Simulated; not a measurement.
SiC (zinc blende, 3C), cut as [112] wire, round, centred on atom, 0.74 nm across, its surface passivated with hydrogen (Si11C11H14 per period); geometry relaxed with PBE. The relaxation kept the symmetry of its start, so a lower minimum of less symmetry isn't excluded. The period along the axis is held at the bulk value. With PBE the gap on the k-mesh of the run is 3.50 eV. k-points: Γ-centred 1×1×5 mesh; occupations: Fermi-Dirac, 0.020 eV; spin polarisation not allowed. No spin-orbit coupling.

What gap does HSE06 run with an electronic-structure code give on the same geometry and mesh?

4.51 eV, wider by 1.01 eV.
